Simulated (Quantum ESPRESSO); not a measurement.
Quantum ESPRESSO 7.5, DFT, PBE, plane waves, SSSP 1.1.2 efficiency PBE: Pt(111) slab of 8 layers, 1x1 (Pt8), unrelaxed, 8 atoms. Basis and mesh were picked for this test and aren't claimed converged.

```json
{
 "cell": "2.77, 2.77, 27.86 Å; 90, 90, 60°",
 "task": "scf",
 "k mesh": "6×6×1",
 "ecutwfc": "45 Ry",
 "ecutrho": "360 Ry",
 "occupations": "smearing",
 "smearing": "mv",
 "degauss": "0.02 Ry",
 "conv_thr": "8e-09 Ry",
 "tprnfor": "true",
 "tstress": "false",
 "k-point pools (-nk)": "4",
 "diagonalization": "david (default)",
 "k-points computed": "7",
 "bands": "77",
 "electrons": "128",
 "G-vectors of the density": "144509",
 "FFT grid": "36×36×320",
 "symmetry_operations": "12"
}
```

One run each.

All on 8 ranks. Base settings, kept where nothing else is said: mixing_mode = plain (default), mixing_beta = 0.7 (default), mixing_ndim = 8 (default). The settings tried:
- mixing_mode = TF
- mixing_mode = local-TF, mixing_beta = 0.2
- mixing_beta = 1
- the base settings
- mixing_ndim = 4
- mixing_mode = TF, mixing_beta = 0.4
- mixing_mode = TF, mixing_beta = 1
- mixing_mode = TF, mixing_beta = 0.1
- mixing_mode = TF, mixing_beta = 0.2
- mixing_mode = local-TF, mixing_beta = 0.4
- mixing_mode = local-TF, mixing_beta = 0.1
- mixing_beta = 0.4
- mixing_mode = local-TF
- mixing_beta = 0.1
- mixing_ndim = 16
- mixing_ndim = 2
- mixing_beta = 0.2

Q: Name the extremes by SCF iterations: fewest, most, and any that don't converge.

A: Fewest SCF iterations, with those close behind: mixing_mode = local-TF (14); mixing_mode = local-TF, mixing_beta = 0.4 (15). Most among those that reach the base run's result: mixing_mode = TF, mixing_beta = 0.1 (63). No count from: mixing_ndim = 2 (unfinished when stopped at the time that we allowed, after 58 SCF iterations). All the others converged.

| setting | SCF iterations | end |
|---|---|---|
| mixing_mode = local-TF | 14 | converged |
| mixing_mode = local-TF, mixing_beta = 0.4 | 15 | converged |
| mixing_beta = 0.4 | 18 | converged |
| the base settings | 19 | converged |
| mixing_beta = 0.2 | 19 | converged |
| mixing_beta = 1 | 20 | converged |
| mixing_mode = local-TF, mixing_beta = 0.2 | 20 | converged |
| mixing_ndim = 16 | 20 | converged |
| mixing_mode = TF | 22 | converged |
| mixing_mode = TF, mixing_beta = 1 | 22 | converged |
| mixing_beta = 0.1 | 23 | converged |
| mixing_mode = local-TF, mixing_beta = 0.1 | 23 | converged |
| mixing_mode = TF, mixing_beta = 0.4 | 30 | converged |
| mixing_ndim = 4 | 33 | converged |
| mixing_mode = TF, mixing_beta = 0.2 | 36 | converged |
| mixing_mode = TF, mixing_beta = 0.1 | 63 | converged |
